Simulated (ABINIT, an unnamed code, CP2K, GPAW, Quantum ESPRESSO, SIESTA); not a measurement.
## Mg2Zn (Amm2, 6 atoms in the cell) computed with different codes at matched settings

Self-consistent single point.

```
CELL_PARAMETERS angstrom
      4.85597     0.00000     0.00000
      0.00000     1.54752     7.92648
      0.00000    -1.54752     7.92648
ATOMIC_POSITIONS crystal
  Mg 0.00000 0.99723 0.99723
  Mg 0.00000 0.66928 0.66928
  Mg 0.00000 0.33352 0.33352
  Mg 0.50000 0.55535 0.55535
  Zn 0.50000 0.88716 0.88716
  Zn 0.50000 0.22412 0.22412
```

All programs got the same cell, k-point mesh and kind of occupations (in the unnamed code's words: kpoints.mp_grid.grid = 4 5 5; scf.occupations.method = gaussian; scf.occupations.width = 0.01 Ry); potentials, basis and cutoffs are each program's usual ones.

```tsv
code	model	pressure (GPa)	largest force (eV/Å)	k-points	cutoff
GPAW	LDA (Perdew-Wang 92), GPAW PAW datasets LDA (gpaw-data 1.0.1)	-3.63	0.194	27	850 eV
Quantum ESPRESSO	LDA (PZ), GBRV 1.5 ultrasoft (LDA) pseudopotentials	-3.86	0.189	27	50 Ry
SIESTA	LDA PW92, numerical atomic orbitals DZP, PseudoDojo LDA standard norm-conserving potentials (rewritten from UPF to PSML)	-4.94	0.489	53	grid 300 Ry
CP2K	LDA (Pade form), GPW, DZVP-MOLOPT-SR-GTH basis, GTH-PADE potentials (GTH_POTENTIALS)	-2.40	0.232	51	grid 1000 Ry
unnamed code	LDA (PW92), PAW files made with PBE	-3.62	0.191	27	30.9 Ry
ABINIT	LDA (PW92), PAW (JTH v2.0 LDA PAW)	-3.60	0.192	27	816 eV
```

Size of the force on each atom (eV/Å): Sizes of forces hide their directions.

```
code                Mg1    Mg2    Mg3    Mg4    Zn5    Zn6
----------------  -----  -----  -----  -----  -----  -----
GPAW              0.102  0.127  0.022  0.026  0.171  0.194
Quantum ESPRESSO  0.101  0.125  0.021  0.026  0.166  0.189
SIESTA            0.140  0.113  0.042  0.020  0.489  0.456
CP2K              0.228  0.043  0.148  0.164  0.226  0.232
unnamed           0.102  0.126  0.021  0.026  0.168  0.191
ABINIT            0.103  0.127  0.022  0.025  0.170  0.192
```

The spread over the programs that give each value: pressure within 2.54 GPa; largest force within 0.300 eV/Å.

The starting cell comes from a database of computed structures (which also holds hypothetical and non-ambient phases and stackings), without a prior relaxation at this level. On the unnamed code's run: In the base run, with a pressure of about -4 GPa the cell is away from its equilibrium volume at this level. Without a gap this mesh is coarse (it stands for a supercell whose shortest vector is 15 Å).

**Question.** Why do the programs differ, and what cannot be compared?

**Answer.** Differences of this kind can come from the potentials, where these differ, and from what each basis and cutoff leave unconverged. The valence holds different numbers of electrons (GPAW 64, Quantum ESPRESSO 80, SIESTA 80, CP2K 64, the unnamed code 64, ABINIT 64). The zero of total energies and Fermi levels follows the potentials and each program's conventions, so they are not compared here. SIESTA and CP2K use small atom-centred bases, whose incompleteness enters pressures, forces and empty levels differently from a plane-wave cutoff. The unnamed code's pressure is given at a fixed set of plane waves, as the other plane-wave codes print theirs. The smearing widths are practically the same, so they don't explain the differences. The same LDA comes in different parametrisations, which differ slightly. The programs reduce the same mesh by symmetry to different extents, which changes the work and not the result. In the pressure, SIESTA (by 1.31) and CP2K (by 1.22) lie more than 1 GPa from the median of the plane-wave programs. In the force vectors, SIESTA (by 0.320) and CP2K (by 0.190) lie more than 0.08 eV/Å from the median of the plane-wave programs.

The shared mesh is coarse (it stands for a supercell whose shortest vector is 15 Å), so the values are not converged in it.

Left out of this page: Elk and FLEUR (not drawn, or without a comparable value).

Keys are those of the unnamed code.
